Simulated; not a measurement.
The reference is Mg$_{2}$Ge in the anti-fluorite structure (space group Fm-3m, No. 225; a = 6.421 Å).

Now apply this change: an isotropic linear strain of −0.13 %, atoms relaxed at fixed cell.

Levels (PAW, earlier PAW set): PBE (420 eV, spin-orbit coupling left out); HSE06 (420 eV, spin-orbit coupling left out).

The geometry is relaxed with PBE.

| Item | Result |
|---|---|
| PBE band gap | 0.16 eV |

Problem. How does going to HSE06 change the band gap?

Solution. The band gap goes up by 0.37 eV (0.16 eV → 0.53 eV).

Single points use the geometry relaxed with PBE. The hybrid gap comes from the SCF mesh plus the semilocal run's edge points and a few special points and is an upper bound. Whether these cells are dynamically stable was not tested. The zero or small gap of Mg2Ge can change with the level of theory.
